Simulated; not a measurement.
Unnamed-code run on La2O3 (P-3m1, 5 atoms in the cell): self-consistent single point.

Computed with HSE06, default PAW files made with PBE (plane waves; the unnamed code).

```xyz
5
Lattice="3.9308 0.0000 0.0000 -1.9654 3.4042 0.0000 0.0000 0.0000 6.1120" Properties=species:S:1:pos:R:3 pbc="T T T"
La     1.9654     1.1347     4.6069
La     0.0000     2.2694     1.5050
O      1.9654     1.1347     2.1643
O      0.0000     2.2694     3.9476
O      0.0000     0.0000     0.0000
```

Reference input (self-consistent single point, DFT, HSE06, plane waves, default PAW files made with PBE): basis.ecutwfc = 30.9 Ry; kpoints.mp_grid.grid = 5 5 3; hamiltonian.xc = hse06; hamiltonian.pseudopotentials = {kind: paw} (the program's default PAW files); scf.occupations.method = gaussian; scf.occupations.width = 0.0007 Ry. This run's input differs from it in these lines:

Unnamed-code input:
```diff
@@ -12,3 +12,3 @@
 basis:
-  ecutwfc: 30.9 Ry
+  ecutwfc: 35.6 Ry
 kpoints:
```

The program printed (abridged):

```
   [... inner SCF lines left out ...]
SCF 1 stopped early in 3 iterations: F = -14212.077591 eV  dr2 = 3.03e-4
Functional: x = pbe(κ = 0.804, μ = 0.2195149727645171) + 0.25 (exact − pbe) at short range (hse, ω = 0.20786987370883472 Å⁻¹), c = pbe(β = 0.06672455060314922); HSE06 as pw.x's `hse` composes it (authors' and Libxc's form: `xc: wpbeh`)
Exchange kernel: α = 0.2500, screened, ω = 0.2079 Å⁻¹, Wigner–Seitz truncation, v(0) = 1043.8266 eV·Å³, q-mesh 5×5×3, nearest image of the exchange supercell L = 18.34 Å, pair-density grid 20×20×32, without the augmentation charges, whose exchange [...]
SCF 2 stopped early in 8 iterations: F = -14220.604589 eV  dr2 = 1.30e-5
hybrid outer 1: dexx = +3.532e-2 eV, tail = 1.87e-4 eV
Exchange kernel: α = 0.2500, screened, ω = 0.2079 Å⁻¹, Wigner–Seitz truncation, v(0) = 1043.8266 eV·Å³, q-mesh 5×5×3, nearest image of the exchange supercell L = 18.34 Å, pair-density grid 20×20×32, without the augmentation charges, whose exchange [...]
SCF 3 converged in 7 iterations: F = -14220.602224 eV  dr2 = 2.98e-9
hybrid outer 2: dexx = +5.139e-6 eV, tail = 4.37e-8 eV, Δε = 3.45e-3 eV (about 7.59e-5 eV left of the loop's levels), ΔF = 2.50e-3 eV/Å (tail 6.91e-4)
hybrid SCF converged: 2 outer / 15 inner (+3 warm-up), last move |dexx| = 5.14e-6 eV, tail = 4.37e-8 eV
Stability not checked (fock_operator)
Free energy (F): -14220.602224 eV
Frozen-core exchange: fock
Internal energy: -14220.602224 eV  (E = F + TS)
E sigma→0 (E₀):  -14220.602224 eV
Fermi energy:    11.413095 eV
--- Forces (eV/Å), atoms counted from 1 ---
  atom   1  La    -0.00000000     0.00000000    -0.14250972
  atom   2  La     0.00000000    -0.00000000     0.14250972
  atom   3  O     -0.00000000     0.00000000    -0.03139035
  atom   4  O     -0.00000000    -0.00000000     0.03139035
  atom   5  O     -0.00000000    -0.00000000     0.00000000
--- Stress (GPa, compression-positive) ---
       -0.817259       0.000000      -0.000000
        0.000000      -0.817259       0.000000
       -0.000000       0.000000      -0.143489
  P = ⅓ Tr σ = -0.5927 GPa (-5.927 kbar)
  The stress holds the Pulay correction. Without it, at fixed plane waves, as pw.x and ABINIT print it: P = -0.6043 GPa
```

The run converged, with 18 iterations in all over 3 SCF loops. Against the reference run the free energy drops by 1.9 meV/atom, the pressure hardly changes (-0.60 to -0.59 GPa), the largest force hardly changes (0.142 to 0.143 eV/Å) and the gap on the mesh stays at 5.490 eV.

The starting cell comes from a database of computed structures (which also holds hypothetical and non-ambient phases and stackings), without a prior relaxation at this level. The unnamed code's pressure includes its estimate of the finite-basis (Pulay) stress.

Cost on one core of a shared machine: roughly 50 s.
